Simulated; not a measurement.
```xyz
18
Lattice="3.4008 0.0000 0.0000 -1.7004 2.9452 0.0000 0.0000 0.0000 24.5041" Properties=species:S:1:pos:R:3 pbc="T T T"
B      0.0000     0.0000     0.0013
As     0.0000     0.0000     2.0542
B      0.0000     1.9635     2.7379
As     0.0000     1.9635     4.8221
B      1.7004     0.9817     5.5165
As     1.7004     0.9817     7.5998
B      0.0000     0.0000     8.2955
As     0.0000     0.0000    10.3810
B      0.0000     1.9635    11.0734
As     0.0000     1.9635    13.1440
Ga     1.7004     0.9817    14.3943
N      1.7004     0.9817    16.3234
Ga     0.0000     0.0000    16.9549
N      0.0000     0.0000    18.9026
Ga     0.0000     1.9635    19.5289
N      0.0000     1.9635    21.4845
Ga     1.7004     0.9817    22.0940
N      1.7004     0.9817    24.0585
```

Methods: PBE (plane waves to 420 eV, PAW); HSE06 (plane waves to 420 eV, PAW). Geometries and values that name no level are of the first. No spin–orbit coupling; PBE gaps are too small against experiment. Its k-point mesh 9×9×1, Fermi–Dirac width 0.01 eV. HSE06 ran on meshes of its own (9×9×3); its edges and gaps are taken over the mesh and over extra points off it, mostly where PBE has its edges.

Question: This cell holds two materials in layers. Name them, and give its gap and band alignment.

Answer: A (111) superlattice of 5 double layers of BAs and 4 of GaN (both in the zinc blende type), in-plane lattice that of BAs; the cell holds B5As5Ga4N4 (GaN held in this type, which need not be the stable form). Offsets are the edge of GaN less that of BAs.
The strain of bulk GaN held on this lattice, in plane and along the normal is +5.74 %, then -2.12 %, the PBE gap of the superlattice over the mesh and listed points off it comes out as 0.32 eV and the slope of the mean potential energy in BAs is -4.8 MV/cm × e. The slope of the mean potential energy in GaN comes out as +10.1 MV/cm × e, the valence offset, GaN less BAs (PBE) is -1.03 eV and the conduction offset, GaN less BAs (PBE) is -1.58 eV. The alignment (PBE) is type III (broken gap) and the valence offset, GaN less BAs (HSE06 edges on the PBE line-up) is -1.43 eV. The conduction offset, GaN less BAs (HSE06 edges on the PBE line-up) comes out as -1.50 eV and the alignment (HSE06 edges on the PBE line-up) comes out as type II (staggered).
